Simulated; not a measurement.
The starting structures come from a database of crystals and need not be the phases stable at ambient conditions.

 Where the default PAW files enter, the runs use the earlier of the program's two default sets.

```
CELL_PARAMETERS angstrom
      5.26944     0.00000     0.00000
      0.00000    13.90310     0.00000
      2.63472     4.63437     1.52116
ATOMIC_POSITIONS crystal
  Li 0.00000 0.75000 0.00000
  Li 0.00000 0.25000 0.00000
  Nb 0.00000 0.50000 0.00000
  Nb 0.00000 0.00000 0.00000
  O  0.62037 0.87037 0.13891
  O  0.37964 0.12964 0.86110
  O  0.62037 0.25000 0.00000
  O  0.37964 0.75000 0.00000
  O  0.75927 0.62963 0.86110
  O  0.24073 0.37037 0.13891
```

Space group of this cell: R-3c, the paraelectric high-temperature phase of LiNbO3; at room temperature the crystal is ferroelectric (R3c). The cell is taken as given; by r2SCAN its mean pressure is -9.4 GPa.

Transport runs along the normal of the first two printed cell vectors, the (100) plane of the conventional cell.

The gap is the functional's own, uncorrected, and κ follows it; spin-orbit coupling is left out. Mid-gap values are interpolated between the computed energies.

### Question
Compute, with r2SCAN run with an electronic-structure code, the band gap and the smallest decay constant κ at mid-gap.

### Answer
Gap 2.80 eV on a 20×20×20 mesh; κ = 0.307 1/Å, at the zone centre.
